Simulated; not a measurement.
**BN: energy against strain**

BN (zinc blende, F-43m, 5.953 Å³/atom at rest) under an equal strain ε in the (001) plane with the normal axis free, as in a coherent film. PBE in a plane-wave DFT program (PAW, default set), 420 eV, 16×16×16 Γ-centred mesh, Fermi-Dirac smearing 0.05 eV; ions are relaxed within the symmetry of each cell.

Here s stands for strain and y for E less E0.

```
strain (%)  E less E0 (meV/atom)
----------  --------------------
-1.50                       7.53
-1.00                       3.31
-0.50                       0.80
0.00                        0.00
0.50                        0.80
1.00                        3.16
1.50                        7.08
3.00                           ?
```

The 7 complete rows are fitted with a parabola, y against s. Least squares gives y = -0.010 - 0.1179·s + 3.2500·s². Residuals (row less fit): 0.051, -0.048, -0.061, 0.010, 0.056, 0.038, -0.046; standard error 0.062 (degrees of freedom: 4). Twice the quadratic coefficient over the volume, 2 × 3.2500 meV × 10⁴ × 0.1602 / 5.953 Å³, is twice the biaxial elastic modulus of this plane = 1749 ± 15 GPa.

**Question.** Predict the withheld y at s = 3.00 from the fit, and compare with the calculation.

**Answer.** y = -0.010 - 0.1179 × 3.0 + 3.2500 × 3.0² = 28.886 meV/atom. The calculation gives 27.46 meV/atom, 1.426 meV/atom below the prediction (5.2 % of the range of y in the table). The row lies outside the fitted rows, so this is an extrapolation. From the scatter of the fitted rows alone, a prediction at this place has a standard error of 0.238 meV/atom, so the miss is 6.0 times that.

One order more, fitted to all 13 runs of the series, follows each within 0.02, so the miss is the next term of a smooth law. Rows are the converged runs of the series near zero and its far end; series whose fitted rows scatter by over a few per cent of the range, as at a crossing or softening among them, aren't shown in this form. Most that stay on the fit to the last digits aren't either.
